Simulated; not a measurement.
Here is the system:

```
CELL_PARAMETERS angstrom
      0.00000     3.21062     3.25878
      3.21062     0.00000     3.25878
      3.21062     3.21062     0.00000
ATOMIC_POSITIONS crystal
  Mg 0.25000 0.25000 0.25000
  Mg 0.75000 0.75000 0.75000
  Ge 0.00000 0.00000 0.00000
```

No spin polarisation.

All numbers come from DFT with PBE, PAW potentials and a 420 eV plane-wave cutoff, scalar-relativistic without spin-orbit coupling. Settings: 9×9×9 k-points, 0.05 eV Fermi–Dirac smearing.

**Question.** What is the computed space group?

**Answer.** I4/mmm (No. 139).

**Question.** Estimate the electron mass.

**Answer.** 0.54 mₑ along k, 0.19 mₑ across (at X).

**Question.** Predict the valence-band top at Γ (three highest levels, from the VBM).

**Answer.** 0.00, 0.00, -0.07 eV.

The levels and masses belong to the bands next to the band gap. The cells carry an imposed strain or load. Effective masses come from finite differences of ±0.01 Å⁻¹. Along k means along the line from Γ to the band edge. Stability against distortions was not tested. The cell was made from Mg2Ge in the anti-fluorite structure (space group Fm-3m, No. 225) by this change: uniaxial strain ε_zz = +1.50 %.
